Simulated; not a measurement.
# Fe4N: element substitutions

Consider Fe4N (space group Pm-3m, No. 221; a = 3.786 Å; ferromagnetic; a cell from a computed database, its experimental status unchecked).

Each row replaces one element on all its sites; cell and atoms are relaxed.

Levels (PAW): PBE (420 eV, no spin-orbit coupling); PBEsol (420 eV, no spin-orbit coupling).

The base cell above is that of PBE; each level relaxes its own structures.

```csv
case,"volume per atom, PBE","volume per atom, PBEsol"
Fe → Ru,12.67 Å³,12.26 Å³
Fe → Mo,13.95 Å³,13.56 Å³
N → As,16.26 Å³,15.43 Å³
```

PBE lies above PBEsol in every row, by 0.39 Å³ to 0.84 Å³. They put the cases in the same order.

The magnetic state is the one reached from the starting moments; the real material's order can differ, and small cells can't hold many antiferromagnetic ones. No phonon test of stability was made. As relaxed here, Ru4N, Mo4N and Fe4As are hypothetical phases, not in the database extracts checked. Spin-polarised in the final run: PBE base, PBEsol base, PBE Fe4As and PBEsol Fe4As; the other runs are not. An odd electron count without spin: Ru4N and Mo4N.
